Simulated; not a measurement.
**MgO2H2 (P-3m1, No. 164): bulk modulus by level of theory**

No measured value is used here.

```tsv
level (code)	value (GPa)	cell (Å³/atom)
LDA	[?]	7.39
PBE	28.3	8.52
PBEsol	49.7	7.87
r²SCAN	46.4	8.01
```

Complete the blanks.


- LDA, value (GPa): 68.8

Each level is taken at its own relaxed cell. Cutoffs differ between the levels. The program's density-functional and Hartree–Fock values are scalar-relativistic unless marked +SOC, with PAW data made under PBE.
